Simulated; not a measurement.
Base system: PbTiO3 (space group P4mm, No. 99; a = 3.8419 Å, c = 4.4871 Å).

Method: plane-wave PAW DFT at the r2SCAN level (unnamed code 500 eV), spin-orbit coupling left out.

Carriers are added at fixed cell with a uniform background; the Fermi–Dirac width is that of 300 K.

One change was made to it. Results:

The gap between the host's bands increases by 0.24 eV, from 2.15 eV to 2.39 eV; the largest internal atomic displacement amounts to 0.012 Å; the Fermi level relative to the doped band's edge (positive inside the band; to 0.05 eV) comes out as +0.35 eV; the gap character is still indirect, X → Z.

**Question.** Which change produced these results?
A) electrons 2.0×10^22 cm⁻³
B) electrons 3.0×10^21 cm⁻³
C) electrons 1.0×10^22 cm⁻³

**Answer.** B, electrons 3.0×10^21 cm⁻³. For comparison, the Fermi level from band edge in the other runs: electrons 1.0×10^22 cm⁻³ gives +0.65 eV; electrons 2.0×10^22 cm⁻³ gives +1.00 eV.

Carriers are added with a uniform compensating background; total energy and stress of such cells depend on the potential's zero and are not compared; many-body gap narrowing is missing at this level. With Pb present, leaving out spin-orbit coupling can change the band edges. No phonon test of stability was made. All final runs are without spin polarisation.
